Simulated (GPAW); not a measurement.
Habitual settings against a tight run: CdS (P6_3mc, 12 atoms in the cell)

Self-consistent single point.

```xyz
12
Lattice="4.1239 0.0000 0.0000 -2.0620 3.5714 0.0000 0.0000 0.0000 20.2359" Properties=species:S:1:pos:R:3 pbc="T T T"
Cd     0.0000     0.0000     0.0000
Cd     0.0000     0.0000    10.1179
Cd     2.0620     1.1905    16.8615
Cd     0.0000     2.3809     6.7436
Cd     2.0620     1.1905     3.3693
Cd     0.0000     2.3809    13.4872
S      0.0000     0.0000    17.6983
S      0.0000     0.0000     7.5804
S      2.0620     1.1905    14.3240
S      0.0000     2.3809     4.2060
S      2.0620     1.1905     0.8398
S      0.0000     2.3809    10.9577
```

Level of theory: PBE, GPAW PAW datasets PBE (gpaw-data 1.0.1) (plane waves; GPAW 25.7.0).

Base settings: mode = pw; ecut = 600 eV; xc = PBE; kpts = 6 6 2; mesh shift (steps) = 0 0 0; occupations.name = methfessel-paxton; occupations.width = 0.272 eV; occupations.order = 0; nbands = -20; convergence.density = 1e-05 e/electron; convergence.energy = 1e-05 eV/electron; symmetry.symmorphic = false.

Tight run (finer mesh or higher cutoff; not a proven limit): ecut: 600 eV → 840 eV; kpts: 6 6 2 → 9 9 3; nbands: -20 → -8; convergence.density: 1e-05 e/electron → 1e-07 e/electron; convergence.energy: 1e-05 eV/electron → 9e-12 eV/electron; convergence.eigenstates: default → 9e-16; convergence.bands: default → -6. It gave top of the valence band (on the code's own zero) 3.59 eV; gap on the k-point mesh 1.14 eV; pressure 2.55 GPa; largest force (vector length) 0.057 eV/Å.

Quick runs, as changes from the base:
- A: the base itself
- B: ecut: 600 eV → 300 eV; kpts: 6 6 2 → 2 2 2; kpts_shift: 0 0 0 → 0.5 0.5 0.5; occupations.width: 0.272 eV → 0.136 eV; nbands: -20 → -8; convergence.bands: default → -6
- C: ecut: 600 eV → 360 eV; kpts: 6 6 2 → 1 1 1; occupations.name: methfessel-paxton → marzari-vanderbilt; occupations.order: 0 → default; nbands: -20 → -8; convergence.density: 1e-05 e/electron → 0.0002 e/electron; convergence.energy: 1e-05 eV/electron → 9e-06 eV/electron; convergence.eigenstates: default → 9e-10; and 1 further keys
- D: ecut: 600 eV → 420 eV; kpts: 6 6 2 → 4 4 4; kpts_shift: 0 0 0 → 0.5 0.5 0.5; nbands: -20 → -8; convergence.bands: default → -6

Energies are extrapolated to zero smearing width, which holds to low order in the width alone.

Dashes: time of B, C, under 30 s.

The count of work is k-points × plane waves × bands × iterations; it is no time. Core times come from one kind of shared machine and are given to one figure; runs under 30 s give none.

The starting cell was generated: these elements placed on a structure prototype, without a prior relaxation; it need not be a known phase or ordering of this composition. Its lattice was rescaled by a random factor within 2.5 % of one.

| run | energy less tight (meV/atom) | largest miss in a force vector (eV/Å) | count of work / tight | core time / tight (rough) |
|---|---|---|---|---|
| A | 3.0 | 0.002 | 0.17 | 0.2 |
| B | 175.3 | 0.076 | 0.0070 | – |
| C | 2605.7 | 2.658 | 0.0025 | – |
| D | 38.2 | 0.005 | 0.058 | 0.06 |

Among the runs at the tight run's level, the energy misses run from 3.0 to 2605.7 meV/atom.

Left out of this page: 2 runs of the series outside the window shown, repeating another row's setting, or not comparable.
